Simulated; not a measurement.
## PbSe: response to strain

Start from PbSe in the rock salt structure (space group Fm-3m, No. 225; a = 6.178 Å). Axes: x, y, z lie along the cube axes.

Strains are applied to the cell and any free atomic positions relax.

Computed with r2SCAN, no SOC.

Candidates:
(a) isotropic strain −4.54 %
(b) tensor shear ε_yz = +0.95 %
(c) isotropic strain −1.99 %

Base values:

- Band gap: 0.66 eV

Problem. Order them by band gap, highest first.

Solution. (b) tensor shear ε_yz = +0.95 % (0.57 eV), (c) isotropic strain −1.99 % (0.45 eV), (a) isotropic strain −4.54 % (0.11 eV)

Spin-orbit coupling, left out here, narrows the gap of PbSe strongly. With it, the gap can close under compression and reopen with inverted band edges, so this order holds only for the calculation without it. Stability against distortions was not tested.
